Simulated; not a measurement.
# Energy of CsCl-type KF (model structure) less that of rock-salt KF, by level of theory

No measured value is used here.

```csv
level (code),value (meV/atom)
LDA,51
PBE,(withheld)
PBEsol,(withheld)
PBE-D3(BJ),77
PBE-D4,93
rVV10,(withheld)
r²SCAN,57
HSE06,96
PBE0,96
```

### Question
What belongs in the gaps?

### Answer

- PBE, value (meV/atom): 103
- PBEsol, value (meV/atom): 82
- rVV10, value (meV/atom): 67

Values are at the level's own equilibrium cell; PBE0 at the r²SCAN cell. The program's density-functional and Hartree–Fock values are scalar-relativistic unless marked +SOC, with PAW data made under PBE.

A model structure was made by putting elements into a prototype or built by hand; it is no filed structure, need not be a known phase, and can be a saddle point held by its symmetry.
